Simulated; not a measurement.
Worked example: self-consistent single point of a sheet of SnS₂ (3 atoms in the cell) in the unnamed code.

Computed with PBE with spin-orbit coupling, PAW files (plane waves; the unnamed code).

```yaml
crystal:
  lattice:
    - [3.61142, 0.00000, 0.00000]
    - [-1.80571, 3.12758, 0.00000]
    - [0.00000, 0.00000, 16.93630]
  atoms:
    - { symbol: Sn, position: [0.00798, 0.01307, 0.50103] }
    - { symbol: S, position: [0.33630, 0.66484, 0.58658] }
    - { symbol: S, position: [0.65573, 0.32210, 0.41239] }
```

Reference input (self-consistent single point, DFT, PBE, plane waves, PAW files): basis.ecutwfc = 420 eV; kpoints.mp_grid.grid = 9 9 1; hamiltonian.xc = pbe; hamiltonian.pseudopotentials = {kind: paw} (the program's default PAW files); scf.occupations.method = fermi_dirac; scf.occupations.width = 0.136 eV. This run's input differs from it in these lines:

Unnamed-code input:
```diff
@@ -16,3 +16,6 @@
   xc: pbe
-  pseudopotentials: { paw: { folder: ./paw }, kind: paw }
+  pseudopotentials: { paw: { folder: ./paw }, kind: paw_fr }
+magnetization:
+  noncollinear: true
+  spin_orbit: true
 scf:
```

Output (repeated stretches shortened):

```
SCF iter   1: F=—  HF=-7832.148481 eV  |F-HF|=—  |Δ(HF+E_count)|=         —  Δρ=2.48e-2  dr2=1.81e0  dr2_m=0.00e0 (ungated)  ethr=3.10e-3  |M|=0.00e0 ∫|m|=0.00e0 μB  |m|>n=0.0e0 m-floor=0.0e0 τ_xc=0.0e0  β_m=0.30  ⟨swp⟩=11.9  Hψ=10704  notcnv=0  defer=11
all-band conjugate gradients solve this SCF's bands
preconditioner: auto → none
   [... lines left out ...]
SCF iter   9: F=—  HF=-7831.627465 eV  |F-HF|=—  |Δ(HF+E_count)|=   7.59e-8  Δρ=9.03e-6  dr2=2.55e-7  dr2_m=0.00e0 (ungated)  ethr=9.45e-9  |M|=0.00e0 ∫|m|=0.00e0 μB  |m|>n=0.0e0 m-floor=0.0e0 τ_xc=0.0e0  β_m=0.68  ⟨swp⟩=2.9  Hψ=2459  notcnv=0  defer=127
SCF iter  10: F=-7831.627465 eV  HF=-7831.627465 eV  |F-HF|=5.16e-10  |Δ(HF+E_count)|=   1.52e-8  Δρ=1.13e-6  dr2=2.30e-9  dr2_m=0.00e0 (ungated)  ethr=3.85e-10  |M|=0.00e0 ∫|m|=0.00e0 μB  |m|>n=0.0e0 m-floor=0.0e0 τ_xc=0.0e0  ⟨swp⟩=16.4  Hψ=8355  notcnv=0
SCF 1 converged in 10 iterations: F = -7831.627465 eV  dr2 = 2.30e-9
Magnetization: |M| = 0.0000 μB,  M = (+0.0000, +0.0000, +0.0000) μB
Absolute magnetization: 0.0000 μB (∫|m|)
  site 0: m = (+0.0000, +0.0000, +0.0000) μB, |m| = 0.0000 μB  (R = 1.03 Å)
  site 1: m = (+0.0000, +0.0000, +0.0000) μB, |m| = 0.0000 μB  (R = 1.03 Å)
  site 2: m = (+0.0000, +0.0000, +0.0000) μB, |m| = 0.0000 μB  (R = 1.04 Å)
Free energy (F): -7831.627465 eV
Internal energy: -7831.626258 eV  (E = F + TS)
E sigma→0 (E₀):  -7831.626862 eV
Entropy (-TS):   -0.001207 eV (-0.402 meV/atom)
Fermi energy:    -1.126636 eV
--- Forces (eV/Å), atoms counted from 1 ---
  atom   1  Sn    -0.06999216    -0.41854654    -0.51081301
  atom   2  S     -0.04752235     0.18034004     0.67503084
  atom   3  S      0.11751472     0.23820619    -0.16422172
--- Stress (GPa, compression-positive) ---
        1.824569       0.032120      -0.205440
        0.032120       1.887669      -0.080700
       -0.205440      -0.080700       1.025585
  P = ⅓ Tr σ = 1.5793 GPa (15.793 kbar)
  The stress holds the Pulay correction. Without it, at fixed plane waves, as pw.x and ABINIT print it: P = 1.5731 GPa
```

The run converged in 10 iterations. Against the reference run the largest force hardly changes (0.705 to 0.700 eV/Å).

The starting cell was generated: these elements placed on a structure prototype, without a prior relaxation; it need not be a known phase or ordering of this composition. Its atoms were displaced at random.

Cost on one core of a shared machine: roughly 30 s.
